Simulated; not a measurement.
**CsBr, thickness series**

Start from CsBr in the CsCl type structure (space group Pm-3m, No. 221; a = 4.323 Å). Axes: x, y, z lie along the cube axes.

Free-standing slabs (2 atom(s) a layer) normal to [110] with 15 Å of vacuum; in-plane cell held at bulk.

Level of theory: Kohn–Sham DFT with the r2SCAN functional, run with PAW and 500 eV plane waves, spin-orbit coupling left out.

Notes on the quantities. layer's space group: with vacuum; excess energy per area of both faces: slab less bulk energy over the cell's area: twice a surface energy.

| case | band gap | layer's space group | excess energy per area of both faces | thickness between the outermost nuclei | shortest interatomic distance |
|---|---|---|---|---|---|
| base | 5.19 eV | – | – | – | 3.744 Å |
| 1 layer | 3.91 eV | Pmmm (No. 47) | – | – | 3.744 Å |
| 2 layers | 4.69 eV | Pmma (No. 51) | 0.33 J/m² | 2.98 Å | [?] |
| 3 layers | [?] | Pmmm (No. 47) | 0.34 J/m² | 6.06 Å | 3.696 Å |
| 4 layers | 4.66 eV | Pmma (No. 51) | 0.34 J/m² | 9.11 Å | 3.687 Å |
| 5 layers | [?] | Pmmm (No. 47) | 0.34 J/m² | 12.17 Å | 3.690 Å |
| 6 layers | 4.69 eV | Pmma (No. 51) | 0.34 J/m² | 15.23 Å | 3.689 Å |
| 7 layers | 4.70 eV | Pmmm (No. 47) | 0.34 J/m² | 18.29 Å | 3.689 Å |

### Question
Estimate the withheld entries. The thinnest slabs need not follow a smooth trend, and odd and even layer counts can differ.

### Answer

- 2 layers, shortest interatomic distance: 3.657 Å
- 3 layers, band gap: 4.57 eV
- 5 layers, band gap: 4.67 eV

Slab and bulk use different k-meshes, which limits the precision of the excess energy. Gaps are Kohn–Sham eigenvalue differences; semilocal functionals usually give less than the measured gap. Stability against distortions was not tested.
